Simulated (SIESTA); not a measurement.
Worked example: self-consistent single point of AgGaS₂ (I-42d, 8 atoms in the cell) in SIESTA.

Level of theory: GGA PBE with spin-orbit coupling, numerical atomic orbitals DZP, PseudoDojo PBE fully relativistic norm-conserving potentials (rewritten from UPF to PSML) run with SIESTA.

```
AgGaS2
1.0
   -2.94365     2.94365     5.26382
    2.94365    -2.94365     5.26382
    2.94365     2.94365    -5.26382
Ga Ag S
2 2 4
Direct
  0.50000   0.50000   0.00000
  0.25000   0.75000   0.50000
  0.00000   0.00000   0.00000
  0.75000   0.25000   0.50000
  0.87500   0.83500   0.46000
  0.16500   0.62500   0.04000
  0.37500   0.41500   0.54000
  0.58500   0.12500   0.96000
```

Reference input (self-consistent single point, DFT, GGA PBE, numerical atomic orbitals DZP, PseudoDojo PBE standard norm-conserving potentials (rewritten from UPF to PSML)): XC.functional = GGA; XC.authors = PBE; potentials = PseudoDojo PBE standard; PAO.BasisSize = DZP; PAO.EnergyShift = 0.005 Ry; MeshCutoff = 300 Ry; kgrid.MonkhorstPack = 4 4 4; OccupationFunction = FD; ElectronicTemperature = 20 meV; MaxSCFIterations = 150; SCF.Mixer.Method = Pulay; SCF.Mixer.Weight = 0.25. This run's input differs from it in these lines:

```diff
@@ -1,2 +1,2 @@
-# files in the folder: Ga.psml Ag.psml S.psml (PseudoDojo PBE standard)
+# files in the folder: Ga.psml Ag.psml S.psml (PseudoDojo PBE fully relativistic)
 SystemName  AgGaS2
@@ -41,2 +41,13 @@
 ElectronicTemperature        20.0 meV
+Spin                         spin-orbit
+%block DM.InitSpin
+  1 0.00 0.00 0.00
+  2 0.00 0.00 0.00
+  3 0.00 0.00 0.00
+  4 0.00 0.00 0.00
+  5 0.00 0.00 0.00
+  6 0.00 0.00 0.00
+  7 0.00 0.00 0.00
+  8 0.00 0.00 0.00
+%endblock DM.InitSpin
```

The program printed (abridged):

```
        iscf     Eharris(eV)        E_KS(eV)     FreeEng(eV)     dDmax    Ef(eV) dHmax(eV)
   scf:    1   -13754.896323   -13785.474783   -13785.476446  0.760906 -3.456305 16.378059
     spin moment: {S} , |S| = {   -0.00000   -0.00000   -0.00000 }     0.00000
   scf:    2   -13802.007153   -13797.883328   -13797.883328  0.202070 -4.349938  3.229296
     spin moment: {S} , |S| = {   -0.00000    0.00000    0.00000 }     0.00000
   scf:    3   -13798.395310   -13798.170503   -13798.170503  0.014513 -4.426298  1.722747
     spin moment: {S} , |S| = {    0.00000    0.00000    0.00000 }     0.00000
   [... lines left out ...]
     spin moment: {S} , |S| = {    0.00000    0.00000    0.00000 }     0.00000
   scf:    7   -13798.247312   -13798.247308   -13798.247308  0.000705 -4.395762  0.003094
     spin moment: {S} , |S| = {   -0.00000   -0.00000    0.00000 }     0.00000
   scf:    8   -13798.247333   -13798.247310   -13798.247310  0.000054 -4.395907  0.002006
     spin moment: {S} , |S| = {   -0.00000   -0.00000    0.00000 }     0.00000
   scf:    9   -13798.247305   -13798.247311   -13798.247311  0.000052 -4.395516  0.000175
     spin moment: {S} , |S| = {    0.00000    0.00000    0.00000 }     0.00000
SCF Convergence by DM+H criterion
max |DM_out - DM_in|         :     0.0000524682
max |H_out - H_in|      (eV) :     0.0001754170
SCF cycle converged after 9 iterations

Using DM_out to compute the final energy and forces

siesta: E_KS(eV) =           -13798.2473

siesta: E_KS - E_eggbox =    -13798.2473

siesta: Atomic forces (eV/Ang):
     1   -0.002542   -0.002829    0.001618
     2   -0.002829   -0.002542    0.001617
     3    0.000152   -0.000026   -0.000061
     4   -0.000026    0.000152   -0.000061
     5    0.259350    0.001044    0.000123
     6    0.002323   -0.257433   -0.001889
     7   -0.257433    0.002323   -0.001889
     8    0.001044    0.259350    0.000123
   Tot    0.000039    0.000039   -0.000417
   Max    0.259350
   Res    0.105499    sqrt( Sum f_i^2 / 3N )
   Max    0.259350    constrained

   [... lines left out ...]
siesta: FreeEng =    -13798.247311
siesta: Cell volume =        182.445166 Ang**3
siesta:          -9.18562386        -12.96126637  kBar
   [... lines left out ...]
     5    -0.177355    6.177355    0.000000    0.000000   -0.000000   -0.000000  S
     6    -0.177257    6.177257    0.000000    0.000000    0.000000   -0.000000  S
     7    -0.177257    6.177257    0.000000    0.000000    0.000000   -0.000000  S
     8    -0.177355    6.177355    0.000000    0.000000   -0.000000    0.000000  S
 Total    -0.000000                0.000000    0.000000    0.000000   -0.000000
```

The run converged in 9 iterations. Against the reference run the pressure goes from -0.75 to -0.92 GPa, the largest force goes from 0.251 to 0.259 eV/Å and the gap on the mesh moves little (1.002 to 0.994 eV).

The starting cell has typed, rounded lattice constants, without a prior relaxation at this level. Its lattice was rescaled by a random factor within 2.5 % of one. Values carry the incompleteness of an atom-centred basis.

Cost on one core of a shared machine: roughly 2 min.
